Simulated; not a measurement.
# Response to strain in Lu

Base system: Lu in the hcp (Mg type) structure (space group P6_3/mmc, No. 194; relaxed with 0.1 eV smearing).

```xyz
2
Lattice="3.5062 0.0000 0.0000 -1.7531 3.0364 0.0000 0.0000 0.0000 5.4820" Properties=species:S:1:pos:R:3 pbc="T T T"
Lu     1.7531     1.0121     4.1115
Lu     0.0000     2.0243     1.3705
```

Cartesian axes are those of the cell as printed.

Strains are applied to the cell and any free atomic positions relax; under biaxial strain the out-of-plane vector relaxes too.

Level of theory: PBE, spin-orbit coupling left out.

| biaxial strain, plane normal [001], relaxed out of plane (%) | out-of-plane strain (%) |
|---|---|
| -3 | 1.58 |
| -2.5 | 1.29 |
| -2 | 1.01 |
| -1.5 | 0.75 |
| -1 | ? |
| -0.5 | 0.25 |
| 0 | 0.00 |

Problem. Fit ε⊥ = −νε + γε² (strains in %) to the rows shown and predict the withheld row.

Solution. Least squares on the printed values gives ν = 0.47 (the biaxial Poisson response) and γ = 0.018 (largest residual 0.01 %); this predicts 0.49 %, and the run gives 0.50 %, in agreement.

Whether these cells are dynamically stable was not tested.
